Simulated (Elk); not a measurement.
Worked example: self-consistent single point of Ni3Al (Pm-3m, 4 atoms in the cell) in Elk.

Level of theory: Elk with LDA (PW92), all-electron FP-LAPW, Elk's shipped species files, LAPW+lo basis.

```
Ni3Al
1.0
    3.57000     0.00000     0.00000
    0.00000     3.57000     0.00000
    0.00000     0.00000     3.57000
Al Ni
1 3
Direct
  0.00000   0.00000   0.00000
  0.00000   0.50000   0.50000
  0.50000   0.00000   0.50000
  0.50000   0.50000   0.00000
```
Moments meant for the start (each program seeds them in its own way; μB, in the order of the atoms Al Ni Ni Ni): 0.0 0.5 0.5 0.5.

Reference input (self-consistent single point, DFT, PBE, all-electron FP-LAPW, Elk's shipped species files, LAPW+lo basis): xctype = 20; spinpol = true; rgkmax = 8; stype = 0; swidth = 0.00499791 Ha; ngridk = 7 7 7; reducebf = 0.8; gmaxvr = 16 1/bohr; nxoapwlo = 1; rmtscf = 0.93; bfcmt = [[0.0, 0.0, 0.0], [0.0, 0.0, -0.5], [0.0, 0.0, -0.5], [0.0, 0.0, -0.5]]. This run's input differs from it in these lines:

```diff
@@ -4,3 +4,3 @@
 xctype
-  20
+  3
```

Log, with long lists cut:

```
│ Self-consistent loop started │
│ Loop number : 1 │
 total energy                :     -4806.48367329
 total moment                :    2.787644959
│ Loop number : 2 │
 total energy                :     -4806.46742380
 total moment                :    2.774416401
RMS change in Kohn-Sham potential (target) :   0.2141225499     (  0.1000000000E-05)
Absolute change in total energy (target)   :   0.1624949803E-01 (  0.1000000000E-03)
│ Loop number : 3 │
 total energy                :     -4804.98529034
 total moment                :    2.096025651
RMS change in Kohn-Sham potential (target) :   0.1653977305     (  0.1000000000E-05)
   [... lines left out ...]
│ Loop number : 32 │
 total energy                :     -4797.16142243
 total moment                :   0.4988024616
RMS change in Kohn-Sham potential (target) :   0.1367027839E-05 (  0.1000000000E-05)
Absolute change in total energy (target)   :   0.2253486309E-04 (  0.1000000000E-03)
│ Loop number : 33 │
 total energy                :     -4797.16144528
 total moment                :   0.4974984403
RMS change in Kohn-Sham potential (target) :   0.7279872629E-06 (  0.1000000000E-05)
Absolute change in total energy (target)   :   0.1721104672E-04 (  0.1000000000E-03)
Convergence targets achieved

│ Loop number : 34 │

Energies :
 Fermi                       :     0.303091405123
 xc effective B-field        :    -0.223360766119E-02
 external B-field            :      0.00000000000
 total energy                :     -4797.16142562
 (external B-field energy excluded from total)

Density of states at Fermi energy :    124.1317095
 (states/Hartree/unit cell)

Estimated indirect band gap :   0.1904345669E-02
 from k-point     11 to k-point      8
Estimated direct band gap   :   0.3690182759E-02
 at k-point      8

Charges :
 core                        :    40.00000000
 valence                     :    57.00000000
 interstitial                :    4.896529990
 muffin-tins (core leakage)
  species :    1 (Al)
   atom    1                 :    11.04310590     (  0.1126159926E-02)
  species :    2 (Ni)
   [... lines left out ...]

Moments :
 interstitial                :  -0.2432681493E-01
 muffin-tins
  species :    1 (Al)
   atom    1                 :  -0.7477789187E-02
  species :    2 (Ni)
   atom    1                 :   0.1763600946
   atom    2                 :   0.1763600946
   atom    3                 :   0.1763600946
 total in muffin-tins        :   0.5216024945
 total moment                :   0.4972756795

│ Self-consistent loop stopped │
```

The run converged in 34 iterations. The count includes the last loop, which Elk runs after its targets are met. Against the reference run the size of the net moment goes from 0.18 to 0.12 μB/atom.

The starting cell has typed, rounded lattice constants, without a prior relaxation at this level. The magnetic order is the one reached from the typed start; others were not searched systematically. Values depend on the basis (sphere radii, cutoffs, local orbitals), which need not be converged. Ni3Al is a weak itinerant ferromagnet, whose small moment also depends strongly on the k-mesh and smearing. Neither was converged here, so the change in moment is no converged difference between the two functionals. The log's line on a gap gives a spacing of levels on this mesh, which the program prints for metals too.

Cost on one core of a shared machine: roughly 2 min.
